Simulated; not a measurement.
Start of a relaxation of (Ca,Sr)ZrO3 alloy cell CaSrZr2O6 (GdFeO3-type perovskite start), prepared with a machine-learned potential:

```
CELL_PARAMETERS angstrom
      0.00000     0.00000     5.75346
      5.86776     0.00000     0.00000
      0.00000     8.20433     0.00000
ATOMIC_POSITIONS crystal
  Sr 0.01053 0.53658 0.25000
  Ca 0.99174 0.45603 0.75000
  Ca 0.50826 0.95603 0.75000
  Sr 0.48947 0.03658 0.25000
  Zr 0.00097 0.99894 0.99496
  Zr 0.49903 0.49894 0.99496
  Zr 0.49903 0.49894 0.50503
  Zr 0.00097 0.99894 0.50503
  O  0.20567 0.29222 0.45877
  O  0.79678 0.70412 0.55597
  O  0.70322 0.20412 0.55597
  O  0.29433 0.79222 0.45877
  O  0.29433 0.79222 0.04123
  O  0.70322 0.20412 0.94403
  O  0.79678 0.70412 0.94403
  O  0.20567 0.29222 0.04123
  O  0.92017 0.97665 0.25000
  O  0.10380 0.04018 0.75000
  O  0.39620 0.54018 0.75000
  O  0.57983 0.47665 0.25000
```

Method: PBE (plane waves to 420 eV, PAW). Spin–orbit coupling is left out. Its k-point mesh 4×4×3, Fermi–Dirac width 0.01 eV.

Held fixed: nothing of the cell; free forces relaxed under 0.03 eV/Å.

Task: What does it relax into, and how much energy is released?

Result: The energy falls by 0.035 eV, and the end has space group Pmc2_1, which the start had and the run cannot lower.

```
CELL_PARAMETERS angstrom
      0.00000     0.00000     5.71703
      5.84487     0.00000     0.00000
      0.00000     8.16721     0.00000
ATOMIC_POSITIONS crystal
  Sr 0.01111 0.53803 0.25000
  Ca 0.99188 0.45363 0.75000
  Ca 0.50812 0.95363 0.75000
  Sr 0.48889 0.03803 0.25000
  Zr 0.00112 0.99903 0.99500
  Zr 0.49888 0.49903 0.99500
  Zr 0.49888 0.49903 0.50500
  Zr 0.00112 0.99903 0.50500
  O  0.20609 0.29229 0.45913
  O  0.79663 0.70372 0.55531
  O  0.70337 0.20372 0.55531
  O  0.29391 0.79229 0.45913
  O  0.29391 0.79229 0.04087
  O  0.70337 0.20372 0.94469
  O  0.79663 0.70372 0.94469
  O  0.20609 0.29229 0.04087
  O  0.92137 0.97916 0.25000
  O  0.10313 0.03909 0.75000
  O  0.39687 0.53909 0.75000
  O  0.57863 0.47916 0.25000
```
